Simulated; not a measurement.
Start from Ag in the fcc (Cu type) structure (space group Fm-3m, No. 225; a = 4.148 Å; relaxed with 0.1 eV smearing). Axes: x, y, z lie along the cube axes.

Structures relaxed with PBE, no SOC.

Base:

Simulated powder pattern, Co Kα, λ = 1.79026 Å (kinematic, ideal powder, no thermal factors, no anomalous dispersion; the 10 strongest lines at most, above 2 %, up to 2θ = 90°):

| 2θ (°) | I/Imax (%) | hkl |
|---|---|---|
| 43.89 | 100 | (111) |
| 51.13 | 48 | (200) |
| 75.23 | 30 | (220) |

Modification: biaxial strain +2.50 %, plane normal [001], relaxed out of plane (Cartesian); in-plane vectors clamped, the third vector and the atoms free.

After the change:

Simulated powder pattern, Co Kα, λ = 1.79026 Å (kinematic, ideal powder, no thermal factors, no anomalous dispersion; the 10 strongest lines at most, above 2 %, up to 2θ = 90°):

```
2θ (°)  I/Imax (%)    hkl
------  ----------  -----
43.76          100  (111)
49.80           34  (200)
53.29           14  (002)
73.09           11  (220)
75.92           19  (202)
89.25           27  (311)
```

The indices refer to the base's conventional cell; one index is shown for lines that coincide. The space group is now I4/mmm (No. 139).

Whether these cells are dynamically stable was not tested.
